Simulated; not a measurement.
C on the 1x1 (10-10) surface of wurtzite ZnO (cut with top plane O + Zn), one in a 2x1 cell, started at the site 'top Zn'

Host crystal: wurtzite ZnO, with a band gap (PBE, scalar-relativistic without spin-orbit coupling).

These are PBE (plane waves to 420 eV, PAW) values and carry that method's errors.

Slab: 33 atoms, 9.4 Å thick at the start under the adsorbate (thin: gaps and levels are the slab's own); k 3x4x1, smearing 0.01 eV, dipole-corrected; 16 atoms held, the rest relaxed; symmetry of the start imposed; spin-polarised, no spin-orbit, no U, no dispersion correction. The starting moment vanished. At the end it is bonded to O + Zn. In PBE it is, or lies within 0.03 eV of, the lowest of the starts that converged.

The energy of the end state, in which the adsorbate paired with a surface O atom, against an atom of graphite is 46.8 kcal/mol, the change of the step from the bottom to the top vacuum level, against the clean slab comes out as -0.82 eV and the energy released by relaxation is 4.94 eV. The C atom has pulled an O atom out of the surface to form CO (C–O 1.14 Å), bound through C to Zn. The height of the C atom against the top host atom, which is now the O of this CO, is -1.016 Å, so it doesn't mean that C lies below the surface, and the magnetic moment of the cell comes out as 0.00 μB. The largest move of a host atom is 3.14 Å. The energy is thus that of forming CO and leaving an oxygen vacancy, not of a C atom resting on an intact surface. The cost is very roughly 120 core-minutes.

A negative adsorption energy means that the adsorbate is more stable on the surface than in its reference.
